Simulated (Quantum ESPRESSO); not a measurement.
## σxx against uniaxial strain in antifluorite Be2C (space group 225): C11 (Quantum ESPRESSO, PBEsol)

```
Be2C
1.0
    0.00000     2.15733     2.15733
    2.12497     0.00000     2.15733
    2.12497     2.15733     0.00000
Be C
2 1
Direct
  0.25000   0.25000   0.25000
  0.75000   0.75000   0.75000
  0.00000   0.00000   0.00000
```

Method of the run: PBEsol, GBRV 1.5 ultrasoft (PBESOL) pseudopotentials (plane waves; Quantum ESPRESSO). Settings: ecutwfc = 52 Ry; ecutrho = 260 Ry; occupations = smearing; smearing = fermi-dirac; degauss = 0.000734986 Ry; potentials = {Be: be_pbesol_v1.4.uspp.F.UPF, C: c_pbesol_v1.2.uspp.F.UPF}; K_POINTS = automatic 16 16 16 0 0 0; conv_thr = 1e-10 Ry; mixing_beta = 0.5. The cell above is the first row's. The rows stretch one cube axis (x) by the strain ε and hold the other two. Stress is positive in tension. In all rows fractional positions and the k mesh are held.

```csv
ε (%),σxx (GPa)
-1.5,-8.94
-1.0,-5.90
-0.5,-2.91
0.0,0.01
0.5,2.88
1.0,5.70
1.5,8.46
2.0,?
```

Fit σxx of the 7 rows that show it with a parabola. Least squares gives σxx = 0.012 + 5.7993·ε - 0.1119·ε². Residuals (row less fit): -0.001, -0.001, 0.006, -0.002, -0.004, 0.001, 0.001; standard error 0.004 (degrees of freedom: 4). The slope at ε = 0, 5.7993 GPa per cent, gives C11 ≈ 100 × 5.7993 = 580 GPa, for the static lattice.

Q: Predict the withheld σxx at ε = 2.0 from the fit, and compare with the calculation.

A: σxx = 0.012 + 5.7993 × 2.0 - 0.1119 × 2.0² = 11.163 GPa. The calculation gives 11.17 GPa, 0.007 GPa above the prediction (under 0.05 % of the range of σxx in the table). The row lies outside the fitted rows, so this is an extrapolation. From the scatter of the fitted rows alone, a prediction at this place has a standard error of 0.007 GPa, so the miss is 1.0 times that.

Carrying the step between the two nearest rows on in a straight line would have given 11.22, off by 0.05; series whose last step already gives the withheld value aren't shown. The reference cell has the volume at which an earlier scan in this program and functional put its minimum by a fit. The runs keep the symmetry of the cell, so they don't test it for distortions. The unstrained cell stands at a pressure of -0.01 GPa, and the constants belong to that pressure. By symmetry this strain leaves no force on the atoms; the largest in the rows is 0.000 eV/Å. Cutoffs and mesh are single choices, not tested for convergence of this quantity. Series with a scatter that would blur these digits, or in which a gap closes, are not shown. Strain series were run only where this level's volume lies within 10 % of a first guess from the measured size.
